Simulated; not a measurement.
Cotunnite HfO₂ (model structure): volume per atom by level of theory

No measured value is used here.

```json
[
 {"level (code)": "LDA", "value (Å³/atom)": "9.52"},
 {"level (code)": "PBE", "value (Å³/atom)": "10.17"},
 {"level (code)": "PBEsol", "value (Å³/atom)": "___"},
 {"level (code)": "r²SCAN", "value (Å³/atom)": "9.91"}
]
```

### Question
Complete the blanks.

### Answer

- PBEsol, value (Å³/atom): 9.79

Density-functional levels without +SOC have no spin–orbit coupling. The program's density-functional and Hartree–Fock values are scalar-relativistic unless marked +SOC, with PAW data made under PBE.

A model structure was made by putting elements into a prototype or built by hand; it is no filed structure, need not be a known phase, and can be a saddle point held by its symmetry.
